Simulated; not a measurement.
```
CELL_PARAMETERS angstrom
      3.51016     0.00000     0.00000
     -1.75508     3.03989     0.00000
      0.00000     0.00000    27.82000
ATOMIC_POSITIONS crystal
  Te 0.66667 0.33333 0.32236
  W  0.33333 0.66667 0.38791
  Te 0.66667 0.33333 0.45355
  Se 0.33333 0.66667 0.56565
  Ti 0.66667 0.33333 0.62137
  Se 0.00000 0.00000 0.67720
```

Calculation: PBE+D3(BJ) (plane waves to 420 eV, PAW). Spin–orbit coupling is left out; the runs are not spin-polarised; with elements this heavy it can move edges by tenths of an eV. Its k-point mesh 15×15×1, Fermi–Dirac width 0.05 eV. A dipole correction is on.

Name the layers and their stacking, and give its binding and band alignment.

TiSe2 (1×1) on WTe2 (1×1), started at parallel, shifted by (2/3,1/3) (WTe2 trigonal-prismatic (1H), a metastable form; TiSe2 octahedral (1T); facing atoms over hollows or bridges; layers strained to one cell).
- step of the vacuum level across the stack (top less bottom) = +0.62 eV
- in-plane strain of TiSe2 against the same sheet relaxed alone = +0.8 %
- interaction energy of the frozen layers = -34.0 meV/Å²
- interaction energy without the D3 term at this geometry = +3.5 meV/Å²
- work functions of the lower and upper faces = 4.70 and 5.32 eV
- electron and hole barriers of WTe2, by shifting the isolated sheet's edges rigidly with the potential inside it = 1.24 and -0.04 eV
- work function of the free TiSe2 face = 5.30 eV
- electron barrier by the Schottky–Mott rule, from the layers frozen as in the stack = 1.86 eV
